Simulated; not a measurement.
**Competing hops of Pd vacancy in ScPd (Pm-3m), neutral cell**

Consider Pd vacancy in ScPd (Pm-3m), neutral cell. These are PBE, PAW (plane waves to 420 eV) values and carry that method's errors.

Cell of 36 host sites held at the relaxed PBE lattice; a 2×2×3 k-point mesh shifted by half a step; Fermi-Dirac width 0.10 eV, spin-restricted; finite-size errors left in. Energies are static. Forms of the defect that were not tried may lie lower.

Barriers: single points on a 3×3×4 k-point mesh shifted by half a step at the bands' geometries (they differ from the bands' own by up to 0.17 eV, and are uncertain by about as much).

```tsv
Route	Start site over the lowest site run (eV)	Hop (Å)	Forward barrier (eV)	Backward barrier (eV)	Neighbours at the start	Neighbours at the saddle	Saddle order	Forward, on the band's own sampling (eV)
one Pd atom jumps into the vacancy from a nearby Pd site	0.00	3.40	1.99	1.99	Pd at 3.22, 2 Pd at 3.32, 2 Pd at 3.35; 4 Sc at 2.85, 4 Sc at 2.88 Å	2 Sc at 2.54, 2 Sc at 2.57 Å	not checked, on a symmetry element	1.81
```

Paths come from nudged elastic bands with a climbing image.  A band can be held on a symmetry element, so unchecked saddle points there may be too high.

The whole set of runs took roughly 0.8 core-hours.
